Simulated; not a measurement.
Take P in the black-P type structure (space group Cmce, No. 64; a = 3.3022 Å, b = 10.6908 Å, c = 4.4667 Å) as the base. Axes: x, y, z lie along a, b, c of the conventional cell.

The values are results of r2SCAN+rVV10/PAW, scalar-relativistic without spin-orbit coupling, not measurements.

One change was made to it. Results:

The highest filled and lowest empty levels found stay at one k-point on Y–C₀ (9 % along); the pressure grows by 0.44 GPa to 0.44 GPa; the band gap stays under 0.05 eV (uncertain: the edges found look like a band crossing or inverted bands); the shortest interatomic distance decreases by 0.003 Å, from 2.213 Å to 2.209 Å.

Question: Which change produced these results?
A. isotropic strain +1.01 %
B. tensor shear ε_yz = +0.69 %
C. isotropic strain −0.32 %
D. biaxial strain −2.64 %, plane normal [001], cell relaxed along the normal

Answer: C, isotropic strain −0.32 %. For comparison, the pressure in the other runs: tensor shear ε_yz = +0.69 % gives 0.01 GPa; biaxial strain −0.56 %, plane normal [001] (not among the options) gives 0.47 GPa, too close to tell apart by pressure alone; biaxial strain −2.64 %, plane normal [001] gives 2.4 GPa; isotropic strain +1.01 % gives -1.27 GPa.

Relaxations can't break the symmetry they start with, and stability was not tested. A zero or small gap at this level can be the functional's error rather than a property of the material. k-point labels follow each cell's own Brillouin zone.
